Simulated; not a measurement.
Amorphous W24O72, 96 atoms at 6.46 g/cm³, one PBE-relaxed geometry, zone centre. Methods: PBE, scalar-relativistic without spin-orbit coupling; r2SCAN, scalar-relativistic without spin-orbit coupling; HSE06, scalar-relativistic without spin-orbit coupling. Plane waves to 420 eV (r2SCAN 500 eV); exact exchange is cut at the cell's faces. At PBE the levels at the filled edge of the gap are localised (band-tail or defect states). The higher rungs were started with moments on some atoms, which died out.

A CHGNet melt-quench gave the starting glass, which DFT then relaxed. O atoms were pushed apart under 1.9 Å during the dynamics, to hinder bonds among them. The hot cell started wider than the set density and was brought back towards it in steps. It is the lowest in DFT energy of 4 quenches. It is a model cell: composition and starting density were chosen by hand, and all elements were melted together. No dispersion term was used. Its density started from a set value of 6.46 and ended at 6.46 g/cm³. The quench (nominally 150 K/ps over its main leg) was far faster than any real one, so the model tends to hold more defects than a real film. One small periodic cell is one sample of the glass; other quenches scatter about these values. The volume was held where the preparation left it and the shape relaxed, at a PBE pressure of 1.4 GPa. Stress components on the final sampling reach 2.1 GPa. Cycles of charging lowered its energy after that relaxation.

The relaxation ran on the zone centre alone. At PBE the level gap is 1.87 eV on a 2×2×2 Γ-centred mesh, and the spacing at the zone centre alone 1.92 eV.

Q: What zone-centre spacing does r2SCAN give, roughly?

A: 2.21 eV (+0.29 eV against PBE).

Q: What zone-centre spacing does HSE06 give, roughly?

A: 3.17 eV (+1.25 eV against PBE).

The highest filled and the lowest empty state spread over these numbers of atoms (participation numbers): PBE: 12.3 and 15.5; r2SCAN: 12.6 and 14.5; HSE06: 13.8 and 14.4.
